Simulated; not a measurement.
# (Ga,Sc)2O3: Ga7ScO12

A 20-atom cell of (Ga,Sc)2O3 started in the corundum structure, site fractions Ga 0.875, Sc 0.125, short-range order -0.14 in the first shell of the mixed sites (0 is random, a negative value favours unlike neighbours), space group P1 at the end.

Levels used, each named beside its values: PBE (plane waves to 420 eV, PAW); HSE06 (plane waves to 420 eV, PAW). Geometries and values that name no level are of the first. No spin–orbit coupling; PBE gaps are too small against experiment. Its k-point mesh 5×4×3, Fermi–Dirac width 0.01 eV. HSE06 ran on meshes of its own (3×3×2); its edges and gaps are taken over the mesh and over extra points off it, mostly where PBE has its edges.

- volume per atom: 10.30 Å³
- Ga–O bonds: 2.035 Å on average, from 1.927 to 2.153 (42)
- O–Sc bonds: 2.112 Å on average, from 2.035 to 2.188 (6)
- PBE gap over the mesh and listed points off it: 2.72 eV
- HSE06 gap (3×3×2 mesh): 4.41 eV

```
CELL_PARAMETERS angstrom
      2.54836    -4.41045    -0.00027
      2.54708     1.46969     4.57831
     -5.10184    -2.94297     4.58377
ATOMIC_POSITIONS crystal
  Ga 0.99983 0.29007 0.14049
  Ga 0.49998 0.79031 0.64913
  Ga 0.00204 0.70874 0.85489
  Ga 0.49806 0.20990 0.35500
  Sc 0.00129 0.71487 0.35824
  Ga 0.49884 0.21358 0.85616
  Ga 0.99758 0.28374 0.64643
  Ga 0.50214 0.78969 0.14034
  O  0.84715 0.33998 0.40277
  O  0.34809 0.85017 0.90250
  O  0.15540 0.65106 0.60980
  O  0.65690 0.14779 0.09563
  O  0.80188 0.99664 0.75027
  O  0.31144 0.50086 0.24689
  O  0.20240 0.01383 0.24439
  O  0.69749 0.49759 0.74856
  O  0.34552 0.15423 0.59967
  O  0.84718 0.64823 0.09324
  O  0.63515 0.85220 0.40384
  O  0.15165 0.34651 0.90175
```
